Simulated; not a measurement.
BaAl4 (I4/mmm, No. 139), treated with r²SCAN+rVV10 (PAW).

Numerical settings: plane-wave cutoff 560 eV, 18×18×18 k mesh, Fermi–Dirac smearing 0.05 eV, scalar-relativistic PAW data made under PBE.

Equation-of-state points:

```tsv
V (Å³/atom)	E − E_lowest (meV/atom)	P (GPa)
22.487	7.01	2.474
22.955	1.70	1.178
23.424	0.00	0.005
23.892	1.56	-1.054
24.361	6.06	-2.010
```

Q: Estimate the bulk modulus from the pressures at 22.955 and 23.892 Å³/atom, and compare it with a fit to all energies.

A: B = −V dP/dV. Between V = 22.955 and 23.892 Å³/atom, dP/dV = (-1.054 − (1.178))/(23.892 − 22.955) = -2.38 GPa per Å³/atom; at the midpoint 23.423 Å³/atom this gives B ≈ 55.8 GPa. The third-order Birch–Murnaghan fit gives V0 = 23.426 Å³/atom, B0 = 55.7 GPa, B′ = 4.0, which lies within 1 % of that estimate.

Shape and atoms are relaxed at each volume.

Note: the bulk modulus comes from volumes at which shape and atoms were relaxed.

Spin–orbit coupling is not included.

Static lattice: no zero-point or thermal effects.
